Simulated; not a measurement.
Input and output of a self-consistent single point for YMgNi₄ (R3m, 6 atoms in the cell) (unnamed code).

Level of theory: PBEsol, default PAW files made with PBE (plane waves; the unnamed code).

```
CELL_PARAMETERS angstrom
      0.00000     3.48165     3.48165
      3.48165     0.00000     3.48165
      3.48165     3.48165     0.00000
ATOMIC_POSITIONS crystal
  Y  0.00415 0.00415 0.00415
  Mg 0.25000 0.25000 0.25000
  Ni 0.62345 0.62345 0.62345
  Ni 0.12965 0.62345 0.62345
  Ni 0.62345 0.62345 0.12965
  Ni 0.62345 0.12965 0.62345
```
Moments meant for the start (each program seeds them in its own way; μB, in the order of the atoms Y Mg Ni Ni Ni Ni): 0.0 0.0 2.0 2.0 2.0 2.0.

Reference input (self-consistent single point, DFT, PBEsol, plane waves, default PAW files made with PBE): basis.ecutwfc = 30.9 Ry; kpoints.mp_grid.grid = 6 6 6; hamiltonian.xc = pbesol; hamiltonian.pseudopotentials = {kind: paw} (the program's default PAW files); magnetization.spin_polarized = true; scf.occupations.method = fermi_dirac; scf.occupations.width = 0.0073 Ry. This run's input differs from it in these lines:

Unnamed-code input:
```diff
@@ -15,3 +15,3 @@
 kpoints:
-  mp_grid: { grid: [6, 6, 6] }
+  mp_grid: { grid: [10, 10, 10] }
 hamiltonian:
@@ -22,3 +22,3 @@
 scf:
-  occupations: { method: fermi_dirac, width: 0.0073 Ry }
+  occupations: { method: cold, width: 0.0007 Ry }
 output:
```

Output, abridged:

```
SCF iter   1: F=—  HF=-28931.673335 eV  |F-HF|=—  |Δ(HF+E_count)|=         —  Δρ=2.12e-1 (↑2.12e-1 ↓5.59e-2)  dr2=1.75e1  dr2_m=1.28e1  M=2.443 μB ∫|m|=2.901 μB  β_m=0.30  ethr=3.10e-3  ⟨swp⟩=5.2  Hψ=46906  notcnv=0
Mixer restart at iter 1: flushing history
all-band conjugate gradients solve this SCF's bands
preconditioner: auto → Kerker (q_TF=auto, 2.773 Å⁻¹)
spin=Collinear: Kerker preconditioning applied to the charge; magnetization (m = ρ↑ − ρ↓) channel mixes plain (no charge-response kernel on spin).
   [... lines left out ...]
SCF iter  20: F=—  HF=-28929.339482 eV  |F-HF|=—  |Δ(HF+E_count)|=   2.31e-9  S|Δr|=    0.00e0  Δρ=1.45e-6 (↑1.33e-6 ↓1.45e-6)  dr2=4.86e-9  dr2_m=2.33e-10  M=-0.000 μB ∫|m|=0.000 μB  β_m=0.92  ethr=2.36e-12  ⟨swp⟩=3.0  Hψ=36429  notcnv=0
SCF iter  21: F=-28929.339482 eV  HF=-28929.339482 eV  |F-HF|=3.81e-9  |Δ(HF+E_count)|=  3.64e-11  S|Δr|=    0.00e0  Δρ=1.19e-6 (↑1.15e-6 ↓1.19e-6)  dr2=3.63e-9  dr2_m=4.66e-12  M=-0.000 μB ∫|m|=0.000 μB  ethr=2.36e-12  ⟨swp⟩=2.0  Hψ=25834  notcnv=0
SCF 1 converged in 21 iterations: F = -28929.339482 eV  dr2 = 3.63e-9
WARN: the starting moments were not kept: the SCF closed with an absolute magnetisation of 1.0e-5 μB, where they sum to 8 μB in size (4 sites) …
   [... lines left out ...]
Absolute magnetization: 0.0000 μB (∫|ρ↑−ρ↓|, with the PAW one-centre terms)
Free energy (F): -28929.339482 eV
Fermi energy:    14.428680 eV
   [... lines left out ...]
  atom   6  Ni    -0.00637344     0.11645875    -0.00637344
--- Stress (GPa, compression-positive) ---
       -3.272857       0.193048       0.193048
        0.193048      -3.272857       0.193048
        0.193048       0.193048      -3.272857
  P = ⅓ Tr σ = -3.2729 GPa (-32.729 kbar)
  The stress holds the Pulay correction. Without it, at fixed plane waves, as pw.x and ABINIT print it: P = -3.2991 GPa
```

The run converged in 21 iterations. Against the reference run the free energy goes up by 11.0 meV/atom, the pressure goes from -3.08 to -3.27 GPa and the largest force hardly changes (0.444 to 0.454 eV/Å).

The starting cell comes from a database of computed structures (which also holds hypothetical and non-ambient phases and stackings), without a prior relaxation at this level. Its lattice was rescaled by up to half a per cent. One atom was moved a little off its site on purpose. The starting moments vanished: the run ended non-magnetic, which need not be the lowest state. The program warned that a starting moment was not kept. With a pressure of about -3 GPa the cell is away from its equilibrium volume at this level. The unnamed code's pressure includes its estimate of the finite-basis (Pulay) stress.

Cost on one core of a shared machine: roughly 5 min.
